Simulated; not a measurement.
Cell of GaP/ZnS (001) superlattice on GaP, mixed-anion interfaces in a 2x1 pattern, with its geometry taken from a PBE run:

```yaml
crystal:
  lattice:
    - [7.78778, 0.00000, 0.00000]
    - [0.00000, 3.89389, 0.00000]
    - [0.00000, 0.00000, 32.67054]
  atoms:
    - { symbol: S, position: [0.25000, 0.00000, 0.00047] }
    - { symbol: P, position: [0.75000, 0.00000, 0.00016] }
    - { symbol: Ga, position: [0.25000, 0.50000, 0.04417] }
    - { symbol: Ga, position: [0.75000, 0.50000, 0.04003] }
    - { symbol: P, position: [0.99718, 0.50000, 0.08400] }
    - { symbol: P, position: [0.50282, 0.50000, 0.08400] }
    - { symbol: Ga, position: [0.00223, 0.00000, 0.12608] }
    - { symbol: Ga, position: [0.49777, 0.00000, 0.12608] }
    - { symbol: P, position: [0.25000, 0.00000, 0.16871] }
    - { symbol: P, position: [0.75000, 0.00000, 0.16765] }
    - { symbol: Ga, position: [0.25000, 0.50000, 0.21071] }
    - { symbol: Ga, position: [0.75000, 0.50000, 0.20986] }
    - { symbol: P, position: [0.99886, 0.50000, 0.25237] }
    - { symbol: P, position: [0.50114, 0.50000, 0.25237] }
    - { symbol: Ga, position: [0.99887, 0.00000, 0.29448] }
    - { symbol: Ga, position: [0.50113, 0.00000, 0.29448] }
    - { symbol: P, position: [0.25000, 0.00000, 0.33609] }
    - { symbol: P, position: [0.75000, 0.00000, 0.33702] }
    - { symbol: Ga, position: [0.25000, 0.50000, 0.37803] }
    - { symbol: Ga, position: [0.75000, 0.50000, 0.37930] }
    - { symbol: P, position: [0.00320, 0.50000, 0.42075] }
    - { symbol: P, position: [0.49680, 0.50000, 0.42075] }
    - { symbol: Ga, position: [0.98844, 0.00000, 0.46260] }
    - { symbol: Ga, position: [0.51156, 0.00000, 0.46260] }
    - { symbol: S, position: [0.25000, 0.00000, 0.50367] }
    - { symbol: P, position: [0.75000, 0.00000, 0.50629] }
    - { symbol: Zn, position: [0.25000, 0.50000, 0.54775] }
    - { symbol: Zn, position: [0.75000, 0.50000, 0.54524] }
    - { symbol: S, position: [0.00136, 0.50000, 0.58784] }
    - { symbol: S, position: [0.49864, 0.50000, 0.58784] }
    - { symbol: Zn, position: [0.00204, 0.00000, 0.62900] }
    - { symbol: Zn, position: [0.49796, 0.00000, 0.62900] }
    - { symbol: S, position: [0.25000, 0.00000, 0.67061] }
    - { symbol: S, position: [0.75000, 0.00000, 0.66951] }
    - { symbol: Zn, position: [0.25000, 0.50000, 0.71165] }
    - { symbol: Zn, position: [0.75000, 0.50000, 0.71072] }
    - { symbol: S, position: [0.99870, 0.50000, 0.75225] }
    - { symbol: S, position: [0.50130, 0.50000, 0.75225] }
    - { symbol: Zn, position: [0.99844, 0.00000, 0.79336] }
    - { symbol: Zn, position: [0.50156, 0.00000, 0.79336] }
    - { symbol: S, position: [0.25000, 0.00000, 0.83378] }
    - { symbol: S, position: [0.75000, 0.00000, 0.83507] }
    - { symbol: Zn, position: [0.25000, 0.50000, 0.87466] }
    - { symbol: Zn, position: [0.75000, 0.50000, 0.87637] }
    - { symbol: S, position: [0.00405, 0.50000, 0.91668] }
    - { symbol: S, position: [0.49595, 0.50000, 0.91668] }
    - { symbol: Zn, position: [0.99000, 0.00000, 0.95791] }
    - { symbol: Zn, position: [0.51000, 0.00000, 0.95791] }
```

Method: r2SCAN (plane waves to 500 eV, PAW). Spin–orbit coupling is left out. Its k-point mesh 3×6×1, Fermi–Dirac width 0.01 eV.

### Question
Give the plane-averaged electrostatic potential energy of an electron along the normal (the smooth PAW potential), about its mean over the cell.

### Answer
```
z (Å) | V (eV)
    0.000 | ############ -1.34
    0.272 | ############## -1.01
    0.545 | ###################### 0.07
    0.817 | ############################ 0.85
    1.089 | ########################### 0.77
    1.361 | ########################## 0.62
    1.634 | ########################## 0.63
    1.906 | ########################## 0.65
    2.178 | #################### -0.22
    2.450 | ####### -1.97
    2.723 |  -2.93
    2.995 | ##### -2.20
    3.267 | ################## -0.43
    3.539 | ########################## 0.59
    3.812 | ########################## 0.59
    4.084 | ######################### 0.50
    4.356 | ########################## 0.56
    4.628 | ########################## 0.66
    4.901 | ##################### -0.03
    5.173 | ######### -1.74
    5.445 |  -2.87
    5.717 | #### -2.32
    5.990 | ################# -0.58
    6.262 | ######################### 0.56
    6.534 | ########################## 0.61
    6.806 | ######################### 0.50
    7.079 | ######################### 0.55
    7.351 | ########################## 0.66
    7.623 | ###################### 0.10
    7.895 | ########## -1.56
    8.168 | # -2.83
    8.440 | ### -2.46
    8.712 | ################ -0.76
    8.984 | ######################### 0.50
    9.257 | ########################## 0.63
    9.529 | ######################### 0.51
    9.801 | ######################### 0.53
   10.073 | ########################## 0.66
   10.346 | ####################### 0.21
   10.618 | ########### -1.37
   10.890 | # -2.77
   11.162 | ### -2.57
   11.435 | ############### -0.94
   11.707 | ######################### 0.43
   11.979 | ########################## 0.65
   12.251 | ######################### 0.52
   12.524 | ######################### 0.53
   12.796 | ########################## 0.66
   13.068 | ######################## 0.32
   13.340 | ############# -1.18
   13.613 | ## -2.71
   13.885 | ## -2.70
   14.157 | ############# -1.17
   14.429 | ######################## 0.29
   14.702 | ########################## 0.64
   14.974 | ########################## 0.58
   15.246 | ########################## 0.66
   15.519 | ############################ 0.89
   15.791 | ########################### 0.78
   16.063 | #################### -0.15
   16.471 | ############ -1.33
   16.744 | ############### -0.91
   17.016 | ######################## 0.37
   17.288 | ############################ 0.90
   17.560 | ####################### 0.21
   17.833 | ################### -0.27
   18.105 | ####################### 0.19
   18.377 | ############################# 1.02
   18.649 | ############################ 0.87
   18.922 | ####################### 0.24
   19.194 | ###################### 0.01
   19.466 | ####################### 0.19
   19.738 | ########################### 0.80
   20.011 | ############################# 1.02
   20.283 | ####################### 0.25
   20.555 | #################### -0.21
   20.827 | ####################### 0.28
   21.100 | ############################# 1.00
   21.372 | ########################### 0.74
   21.644 | ####################### 0.16
   21.916 | ##################### 0.00
   22.189 | ####################### 0.25
   22.461 | ############################ 0.85
   22.733 | ############################ 0.95
   23.006 | ###################### 0.14
   23.278 | #################### -0.20
   23.550 | ######################## 0.41
   23.822 | ############################# 1.03
   24.095 | ########################## 0.66
   24.367 | ###################### 0.10
   24.639 | ##################### 0.00
   24.911 | ######################## 0.33
   25.184 | ############################ 0.92
   25.456 | ############################ 0.87
   25.728 | ###################### 0.04
   26.000 | #################### -0.17
   26.273 | ######################### 0.53
   26.545 | ############################# 1.02
   26.817 | ########################## 0.58
   27.089 | ###################### 0.06
   27.362 | ###################### 0.01
   27.634 | ######################## 0.41
   27.906 | ############################# 0.97
   28.178 | ########################### 0.77
   28.451 | ##################### -0.04
   28.723 | ##################### -0.09
   28.995 | ########################## 0.68
   29.267 | ############################# 1.04
   29.540 | ######################### 0.51
   29.812 | ###################### 0.04
   30.084 | ###################### 0.05
   30.356 | ######################### 0.52
   30.629 | ############################# 1.04
   30.901 | ########################## 0.67
   31.173 | #################### -0.14
   31.445 | ##################### -0.09
   31.718 | ########################### 0.77
   31.990 | ############################## 1.17
   32.262 | ###################### 0.13
   32.534 | ############# -1.12
```
